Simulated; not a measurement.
**One structure in several materials: (110) film, 3 layers, bare**

Calculation: PBE (plane waves to 420 eV, PAW).

Model cells with vacuum, each cut from its own PBE crystal and relaxed in the symmetry of the start; in-plane lattice held, smallest surface cell. Spin was allowed only where a name says so.

Scalar-relativistic, no spin-orbit coupling.

```csv
material,work function (eV)
PbSe (rock salt),4.39
PbTe (rock salt),4.44
"TiC (rock salt), spin-polarised, net moment 0.0 μB",3.99
PbS (rock salt),…
"ZrC (rock salt), spin-polarised, net moment 0.0 μB",…
```

Complete the blanks.


- PbS (rock salt), work function (eV): 4.33
- ZrC (rock salt), spin-polarised, net moment 0.0 μB, work function (eV): 3.43
